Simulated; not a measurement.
Input and output of a self-consistent single point for Yb (Fm-3m, 1 atom in the cell) (unnamed code).

Method: PBE with spin-orbit coupling, PAW files (plane waves; the unnamed code).

```xyz
1
Lattice="0.0000 2.7246 2.7246 2.7246 0.0000 2.7246 2.7246 2.7246 0.0000" Properties=species:S:1:pos:R:3 pbc="T T T"
Yb     0.0000     0.0000     0.0000
```

Reference input (self-consistent single point, DFT, PBE, plane waves, PAW files): basis.ecutwfc = 420 eV; kpoints.mp_grid.grid = 10 10 10; hamiltonian.xc = pbe; hamiltonian.pseudopotentials = {kind: paw} (the program's default PAW files); scf.occupations.method = fermi_dirac; scf.occupations.width = 0.1 eV. This run's input differs from it in these lines:

Unnamed-code input:
```diff
@@ -17,3 +17,6 @@
     paw: { folder: ./paw }
-    kind: paw
+    kind: paw_fr
+magnetization:
+  noncollinear: true
+  spin_orbit: true
 scf:
```

Log, with long lists cut:

```
SCF iter   1: F=—  HF=-13811.423580 eV  |F-HF|=—  |Δ(HF+E_count)|=         —  Δρ=6.05e-2  dr2=1.03e0  dr2_m=0.00e0 (ungated)  ethr=3.10e-3  |M|=0.00e0 ∫|m|=0.00e0 μB  |m|>n=0.0e0 m-floor=0.0e0 τ_xc=0.0e0  β_m=0.30  ⟨swp⟩=8.2  Hψ=4650  notcnv=0
all-band conjugate gradients solve this SCF's bands
preconditioner: auto → Kerker (q_TF=auto, 2.501 Å⁻¹)
spin=Noncollinear: Kerker preconditioning applied to the charge; magnetization (m_x, m_y, m_z) channels mix plain (no charge-response kernel on spin).
   [... lines left out ...]
SCF iter  14: F=—  HF=-13811.309463 eV  |F-HF|=—  |Δ(HF+E_count)|=   3.00e-7  Δρ=3.57e-5  dr2=4.85e-7  dr2_m=0.00e0 (ungated)  ethr=1.82e-8  |M|=0.00e0 ∫|m|=0.00e0 μB  |m|>n=0.0e0 m-floor=0.0e0 τ_xc=0.0e0  β_m=0.81  ⟨swp⟩=1.0  Hψ=750  notcnv=0
SCF iter  15: F=-13811.309463 eV  HF=-13811.309463 eV  |F-HF|=1.14e-7  |Δ(HF+E_count)|=   1.79e-8  Δρ=1.10e-5  dr2=4.68e-8  dr2_m=0.00e0 (ungated)  ethr=4.17e-10  |M|=0.00e0 ∫|m|=0.00e0 μB  |m|>n=0.0e0 m-floor=0.0e0 τ_xc=0.0e0  ⟨swp⟩=6.7  Hψ=4499  notcnv=0
SCF 1 converged in 15 iterations: F = -13811.309463 eV  dr2 = 4.68e-8
Magnetization: |M| = 0.0000 μB,  M = (+0.0000, +0.0000, +0.0000) μB
Absolute magnetization: 0.0000 μB (∫|m|)
  site 0: m = (+0.0000, +0.0000, +0.0000) μB, |m| = 0.0000 μB  (R = 1.59 Å)
Free energy (F): -13811.309463 eV
Internal energy: -13811.181755 eV  (E = F + TS)
E sigma→0 (E₀):  -13811.245609 eV
Entropy (-TS):   -0.127708 eV (-127.708 meV/atom)
Fermi energy:    9.138618 eV
--- Forces (eV/Å), atoms counted from 1 ---
  atom   1  Yb     0.00000000    -0.00000000     0.00000000
--- Stress (GPa, compression-positive) ---
       -2.397179      -0.000000       0.000000
        0.000000      -2.397179      -0.000000
        0.000000       0.000000      -2.397179
  P = ⅓ Tr σ = -2.3972 GPa (-23.972 kbar)
  The stress holds the Pulay correction. Without it, at fixed plane waves, as pw.x and ABINIT print it: P = -2.4653 GPa
```

The run converged in 15 iterations. Against the reference run the pressure goes from -1.82 to -2.40 GPa. This isn't a clean spin-orbit effect: the upper 4f levels, near 8.8 eV at Γ, lie so close below the Fermi energy of 9.14 eV that the smearing of 0.1 eV empties them slightly, more so than without spin-orbit coupling, and this can shift the pressure noticeably. A narrower smearing would have to be tried to separate the two.

The starting cell comes from a database of computed structures (which also holds hypothetical and non-ambient phases and stackings), without a prior relaxation at this level. The unnamed code's pressure includes its estimate of the finite-basis (Pulay) stress.
